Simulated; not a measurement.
System: ScAlMgO4 (R3m, No. 160, 7 atoms in the cell; start mp-1221961). Method: PBEsol (PAW).

Settings: plane-wave cutoff 520 eV, 12×12×12 k mesh, Fermi–Dirac smearing 0.01 eV, scalar-relativistic PAW data made under PBE.

Cell (relaxed at this level):

```cif
data_Al3Mg3O12Sc3
_chemical_formula_sum 'Mg3 Sc3 Al3 O12'
_space_group_name_H-M_alt 'R3m :H'
_space_group_IT_number 160
_space_group_name_Hall 'R 3 -2"'
_cell_length_a 3.23952
_cell_length_b 3.23952
_cell_length_c 24.82643
_cell_angle_alpha 90.000
_cell_angle_beta 90.000
_cell_angle_gamma 120.000
loop_
_atom_site_label
_atom_site_type_symbol
_atom_site_symmetry_multiplicity
_atom_site_Wyckoff_symbol
_atom_site_fract_x
_atom_site_fract_y
_atom_site_fract_z
_atom_site_occupancy
Mg1 Mg 3 a 0.00000 0.00000 0.78262 1
Sc1 Sc 3 a 0.00000 0.00000 0.99533 1
Al1 Al 3 a 0.00000 0.00000 0.21337 1
O1 O 3 a 0.00000 0.00000 0.87942 1
O2 O 3 a 0.00000 0.00000 0.13811 1
O3 O 3 a 0.00000 0.00000 0.70286 1
O4 O 3 a 0.00000 0.00000 0.28800 1
```
(The calculation used a cell of 7 atoms; values per cell refer to that cell.)

Question: What does this level give for the band gap and bulk modulus?

Answer: 
* **band gap**: 4.27 eV (on the SCF k mesh)
* **bulk modulus**: 173 GPa

Note: the relaxation could not lower the start's symmetry, so the cell can be a saddle point above a distorted one; the bulk modulus is −V dP/dV from two relaxed cells at ±2 % in volume.

Computed values are for the static lattice.

The result took roughly 4 core-minutes.

The cell is an ordered model: Mg and Al sit on separate sites here, while in real ScAlMgO4 (R-3m) they share one site at random.

The program is a code for electronic structure.
